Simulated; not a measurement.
**ZrGe: pressure series**

The reference is ZrGe (space group Pnma, No. 62; a = 7.109 Å, b = 3.941 Å, c = 5.426 Å; a cell from a computed database, its experimental status unchecked).

Cell and atoms are relaxed at each pressure.

All numbers come from PBE, without spin-orbit coupling, earlier PAW set.

Notes on the quantities. enthalpy: H = E + PV relative to the base's energy.

| variant | enthalpy | shortest interatomic distance | density |
|---|---|---|---|
| base | – | 5.048 bohr | 7.16 g/cm³ |
| pressure 3 GPa | +0.35 eV/atom | 4.997 bohr | 7.33 g/cm³ |
| pressure 7 GPa | +0.81 eV/atom | 4.938 bohr | 7.53 g/cm³ |
| pressure 15 GPa | +1.69 eV/atom | 4.843 bohr | ___ |
| pressure 30 GPa | +3.24 eV/atom | 4.712 bohr | 8.47 g/cm³ |
| pressure 50 GPa | +5.18 eV/atom | 4.587 bohr | ___ |
| pressure 75 GPa | +7.43 eV/atom | 4.474 bohr | ___ |

Question: What belongs in the blanks?

Answer: 
- pressure 15 GPa, density: 7.90 g/cm³
- pressure 50 GPa, density: 9.10 g/cm³
- pressure 75 GPa, density: 9.76 g/cm³

Load acts through the strain it causes; cell and atoms are relaxed under it. No phonon test of stability was made. Competing high-pressure phases were not computed. The final runs are not spin-polarised.
